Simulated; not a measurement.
Start of a relaxation of (BP)10/(BAs)5 zinc blende (111) superlattice on BAs:

```xyz
30
Lattice="3.4008 0.0000 0.0000 -1.7004 2.9452 0.0000 0.0000 0.0000 39.0989" Properties=species:S:1:pos:R:3 pbc="T T T"
B      0.0000     0.0000     0.0000
P      0.0000     0.0000     1.8912
B      0.0000     1.9635     2.5215
P      0.0000     1.9635     4.4127
B      1.7004     0.9817     5.0431
P      1.7004     0.9817     6.9342
B      0.0000     0.0000     7.5646
P      0.0000     0.0000     9.4558
B      0.0000     1.9635    10.0862
P      0.0000     1.9635    11.9773
B      1.7004     0.9817    12.6077
P      1.7004     0.9817    14.4989
B      0.0000     0.0000    15.1293
P      0.0000     0.0000    17.0204
B      0.0000     1.9635    17.6508
P      0.0000     1.9635    19.5420
B      1.7004     0.9817    20.1723
P      1.7004     0.9817    22.0635
B      0.0000     0.0000    22.6939
P      0.0000     0.0000    24.5850
B      0.0000     1.9635    25.2154
As     0.0000     1.9635    27.2980
B      1.7004     0.9817    27.9921
As     1.7004     0.9817    30.0746
B      0.0000     0.0000    30.7688
As     0.0000     0.0000    32.8513
B      0.0000     1.9635    33.5455
As     0.0000     1.9635    35.6281
B      1.7004     0.9817    36.3222
As     1.7004     0.9817    38.4047
```

All values below come from PBE (plane waves to 420 eV, PAW). No spin–orbit coupling. Its k-point mesh 9×9×1, Fermi–Dirac width 0.01 eV.

Held fixed: cell quantities a, b, angles; free forces relaxed under 0.02 eV/Å.

Task: What does it relax into, and how much energy is released?

Result: The energy falls by 0.438 eV, and the end has space group P3m1, which the start had and the run cannot lower.

```xyz
30
Lattice="3.4008 0.0000 0.0000 -1.7004 2.9452 0.0000 0.0000 0.0000 39.8861" Properties=species:S:1:pos:R:3 pbc="T T T"
B      0.0000     0.0000    -0.1379
P      0.0000     0.0000     1.8214
B      0.0000     1.9635     2.4510
P      0.0000     1.9635     4.4228
B      1.7004     0.9817     5.0514
P      1.7004     0.9817     7.0235
B      0.0000     0.0000     7.6521
P      0.0000     0.0000     9.6242
B      0.0000     1.9635    10.2528
P      0.0000     1.9635    12.2249
B      1.7004     0.9817    12.8535
P      1.7004     0.9817    14.8255
B      0.0000     0.0000    15.4541
P      0.0000     0.0000    17.4262
B      0.0000     1.9635    18.0548
P      0.0000     1.9635    20.0268
B      1.7004     0.9817    20.6554
P      1.7004     0.9817    22.6275
B      0.0000     0.0000    23.2560
P      0.0000     0.0000    25.2295
B      0.0000     1.9635    25.8462
As     0.0000     1.9635    27.9416
B      1.7004     0.9817    28.6347
As     1.7004     0.9817    30.7175
B      0.0000     0.0000    31.4112
As     0.0000     0.0000    33.4937
B      0.0000     1.9635    34.1875
As     0.0000     1.9635    36.2697
B      1.7004     0.9817    36.9636
As     1.7004     0.9817    39.0439
```
